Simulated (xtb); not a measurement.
xtb 6.7.1, GFN2-xTB: Cr(O)(NtBu)(OMe)(Me) (C[O][Cr]([CH3])(=[O])=[N]C(C)(C)C), 25 atoms. The geometry is a generated start, not checked to be a minimum at this level.

| Item | Result |
|---|---|
| method | GFN2-xTB |
| --acc | 1 (default) |
| --etemp (K) | 300 (default) |
| detailed input (--input) | none: ANC optimiser, Lindh (1995) Hessian, microcycle=20, maxdispl=1.0, hlow=0.01 (default) |
| basis functions | 61 |
| valence electrons | 62 |

```xyz
25

Cr     0.6948     1.4227     0.3102
O      0.4134     2.1705     1.6412
N     -0.0217    -0.0480     0.2180
C     -0.7271    -1.2075     0.5501
C     -0.1649    -2.4216    -0.2118
C     -0.6178    -1.4322     2.0704
C     -2.2059    -0.9904     0.1738
H     -0.6982    -3.3256     0.0683
H     -0.2649    -2.2673    -1.2829
H      0.8895    -2.5448     0.0236
H     -1.2225    -2.2816     2.3772
H      0.4204    -1.6120     2.3390
H     -0.9538    -0.5332     2.5829
H     -2.7951    -1.8551     0.4674
H     -2.5755    -0.1039     0.6840
H     -2.2967    -0.8412    -0.8991
O      2.0497     1.5339    -0.6524
C      3.1758     1.4607    -1.4287
H      3.5358     0.4231    -1.4794
H      2.9391     1.7947    -2.4488
H      3.9758     2.0990    -1.0256
C     -0.7055     2.4838    -0.8571
H     -0.3578     3.5153    -0.9493
H     -1.6986     2.5062    -0.4135
H     -0.7883     2.0544    -1.8574
```

Charge 0 and multiplicity 1 are set for this test and not shown to be the ground state.

The structure is relaxed from this start with --opt LEVEL for the levels crude, sloppy, loose, lax, normal, tight, vtight, extreme, once each. Up to the end of the extreme run atoms move by at most 0.51 Å along an axis.

What is the loosest level that ends within 1 meV of the extreme run, and how many cycles does it take?

vtight: 68 cycles against 152, ending 0.66 meV above.

```json
[
 {"level": "crude", "cycles": "1", "energy above the extreme run (meV)": "8.6", "gradient norm (eV/Å)": "0.086"},
 {"level": "sloppy", "cycles": "1", "energy above the extreme run (meV)": "8.6", "gradient norm (eV/Å)": "0.086"},
 {"level": "loose", "cycles": "1", "energy above the extreme run (meV)": "8.6", "gradient norm (eV/Å)": "0.086"},
 {"level": "lax", "cycles": "1", "energy above the extreme run (meV)": "8.6", "gradient norm (eV/Å)": "0.086"},
 {"level": "normal", "cycles": "10", "energy above the extreme run (meV)": "3.7", "gradient norm (eV/Å)": "0.032"},
 {"level": "tight", "cycles": "44", "energy above the extreme run (meV)": "1.4", "gradient norm (eV/Å)": "0.0055"},
 {"level": "vtight", "cycles": "68", "energy above the extreme run (meV)": "0.66", "gradient norm (eV/Å)": "0.0045"},
 {"level": "extreme", "cycles": "152", "energy above the extreme run (meV)": "—", "gradient norm (eV/Å)": "0.0039"}
]
```
